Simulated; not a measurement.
Consider SnSe in the GeS type structure (space group Pnma, No. 62; a = 11.2301 Å, b = 4.1117 Å, c = 4.2372 Å).

Perturbation: every Se is replaced by O; the structure is relaxed again.

Levels (PAW): PBEsol-D3(BJ) (420 eV, spin-orbit coupling left out); r2SCAN (500 eV, scalar-relativistic without spin-orbit coupling); HSE06 (420 eV, no SOC).

At the geometry relaxed with PBEsol-D3(BJ), these levels gave the following band gaps, in shuffled order: (a) 1.07 eV, (b) 1.81 eV, (c) 1.46 eV.

Task: Match each gap to its level.

Result: (a) PBEsol-D3(BJ); (b) HSE06; (c) r2SCAN.

Single points use the geometry relaxed with PBEsol-D3(BJ). The hybrid gap comes from the SCF mesh plus the semilocal run's edge points and a few special points and is an upper bound. Stability against distortions was not tested. As relaxed here, SnO is a hypothetical phase, not in the database extracts checked. SnO changed shape or symmetry markedly on relaxing and may have left the parent's structure type. The D3 term's C6 switches between coordination references near this geometry, which can add small steps to energies.
